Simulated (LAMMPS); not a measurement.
Impacts of Si atoms on a fresh (001) slab of Si (diamond structure) at 300 K, 45° from the normal (azimuth 22°), up to 40 at each energy; slab depth and time followed grow with the energy.

Method: classical MD, pair style tersoff/zbl, file SiC.tersoff.zbl (LAMMPS).

```json
[
 {"energy (eV)": "20", "mean depth of stopped ions": "0.0 ± 0.2 Å", "reflected": "8 of 40", "sputter yield": "0.03 ± 0.02 atoms/ion", "vacant sites below 4 Å": "0"},
 {"energy (eV)": "50", "mean depth of stopped ions": "1.7 ± 0.4 Å", "reflected": "2 of 40", "sputter yield": "0.28 ± 0.08 atoms/ion", "vacant sites below 4 Å": "0.23 ± 0.08"},
 {"energy (eV)": "100", "mean depth of stopped ions": "4.2 ± 0.6 Å", "reflected": "9 of 40", "sputter yield": "0.6 ± 0.1 atoms/ion", "vacant sites below 4 Å": "0.40 ± 0.09"},
 {"energy (eV)": "200", "mean depth of stopped ions": "10 ± 1 Å", "reflected": "9 of 40", "sputter yield": "0.9 ± 0.2 atoms/ion", "vacant sites below 4 Å": "2.1 ± 0.3"},
 {"energy (eV)": "300", "mean depth of stopped ions": "15 ± 2 Å", "reflected": "3 of 40", "sputter yield": "1.1 ± 0.2 atoms/ion", "vacant sites below 4 Å": "3.9 ± 0.4"},
 {"energy (eV)": "500", "mean depth of stopped ions": "19 ± 2 Å", "reflected": "0 of 40", "sputter yield": "1.1 ± 0.1 atoms/ion", "vacant sites below 4 Å": "8.6 ± 0.4"},
 {"energy (eV)": "750", "mean depth of stopped ions": "25 ± 3 Å", "reflected": "0 of 40", "sputter yield": "0.8 ± 0.2 atoms/ion", "vacant sites below 4 Å": "14.2 ± 0.6"}
]
```

Caution: no electronic stopping, which lengthens ranges.

Caution: depths under zero lie above the old surface, the extra atoms can include the ion, and sites are counted after a short relaxation.

Caution: the (001) face starts bulk-cut, without dimer rows.

Caution (4 of the 7 rows): some ions came near the held bottom, so the tail is cut.

Uncertainties are statistical and leave out the potential's own error.
